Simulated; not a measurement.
```xyz
21
Lattice="2.8941 0.0000 0.0000 -1.4470 2.5063 0.0000 0.0000 0.0000 45.2000" Properties=species:S:1:pos:R:3 pbc="T T T"
N      1.4470     0.8354     8.7788
Si     0.0000     0.0000     9.2898
N      0.0000     0.0000    11.0299
Mo     0.0000     1.6709    12.2731
N      0.0000     0.0000    13.5158
Si     0.0000     0.0000    15.2551
N      1.4470     0.8354    15.7636
N      1.4470     0.8354    19.1097
Si     0.0000     1.6709    19.6182
N      0.0000     1.6709    21.3573
Mo     0.0000     0.0000    22.6000
N      0.0000     1.6709    23.8427
Si     0.0000     1.6709    25.5818
N      1.4470     0.8354    26.0903
N      1.4470     0.8354    29.4364
Si     0.0000     0.0000    29.9449
N      0.0000     0.0000    31.6842
Mo     0.0000     1.6709    32.9269
N      0.0000     0.0000    34.1701
Si     0.0000     0.0000    35.9102
N      1.4470     0.8354    36.4212
```

Calculation: PBE+D3(BJ) (plane waves to 420 eV, PAW). No spin–orbit coupling; the runs are not spin-polarised; PBE gaps are too small against experiment. Its k-point mesh 12×12×1, Fermi–Dirac width 0.01 eV. A dipole correction is on.

Task: Name the layers and their stacking, and give its gap.

Result: 3 layers of MoSi2N4, started at antiparallel, shifted by (1/3,2/3) (facing N atop N, which symmetry holds and which is mostly a maximum against sliding).
```
Item                                                                                                          Result
---------------------------------------------------------------------  ---------------------------------------------
step of the vacuum level across the stack (top less bottom)                                                  0.00 eV
PBE gap over the mesh and listed points off it                         1.72 eV, indirect (lowest direct gap 2.08 eV)
valence and conduction edges under the vacuum level of the lower face                               5.33 and 3.61 eV
```
